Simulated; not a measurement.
Reference: MgSe (P6_3mc), PBEsol with spin-orbit coupling, rigid bands (plane waves, PAW); axes and stresses refer to this cell.

```
MgSe
1.0
    4.22030     0.00000     0.00000
   -2.11015     3.65488     0.00000
    0.00000     0.00000     6.78278
Mg Se
2 2
Direct
  0.66667   0.33333   0.49759
  0.33333   0.66667   0.99759
  0.66667   0.33333   0.87741
  0.33333   0.66667   0.37741
```

The hole mass along x comes out as 2.4 mₑ, the hole conductivity mass comes out as 1.26 mₑ and the hole mass along z is 0.65 mₑ.

### Question
Change: biaxial stress xx = yy = -2 GPa (compression positive). What happens to hole mass along x, hole conductivity mass, hole mass along z?

### Answer
hole mass along x falls to 1.73 mₑ; hole conductivity mass falls to 0.62 mₑ; hole mass along z decreases to 0.27 mₑ.

### Question
Change: biaxial stress xx = yy = 1 GPa (compression positive). What happens to hole mass along x, hole conductivity mass, hole mass along z?

### Answer
hole mass along x decreases to 1.45 mₑ; hole conductivity mass rises to 1.64 mₑ; hole mass along z rises to 2.2 mₑ.

### Question
Change: hydrostatic pressure -2 GPa. What happens to hole mass along x, hole conductivity mass, hole mass along z?

### Answer
hole mass along x moves little, to 2.4 mₑ; hole conductivity mass rises to 1.43 mₑ; hole mass along z goes up to 0.80 mₑ.

### Question
Change: hydrostatic pressure 2 GPa. What happens to hole mass along x, hole conductivity mass, hole mass along z?

### Answer
hole mass along x moves little, to 2.3 mₑ; hole conductivity mass falls to 1.11 mₑ; hole mass along z falls to 0.54 mₑ.

### Question
Change: uniaxial stress zz = -1 GPa (compression positive). What happens to hole mass along x, hole conductivity mass, hole mass along z?

### Answer
hole mass along x shrinks to 1.47 mₑ; hole conductivity mass grows to 1.66 mₑ; hole mass along z goes up to 2.2 mₑ.

### Question
Change: uniaxial stress zz = -2 GPa (compression positive). What happens to hole mass along x, hole conductivity mass, hole mass along z?

### Answer
hole mass along x drops to 0.91 mₑ; hole conductivity mass decreases to 1.20 mₑ; hole mass along z goes up to 3.4 mₑ.

Masses are for dilute carriers at 300 K, harmonic means over directions unless an axis is named. Stresses and pressures are the targets of the relaxation.  The structure type is held under load, also where the real crystal would transform.

MgSe (P6_3mc) is not the form stable at room temperature and pressure; it is a metastable, high-pressure, high- or low-temperature or hypothetical form.
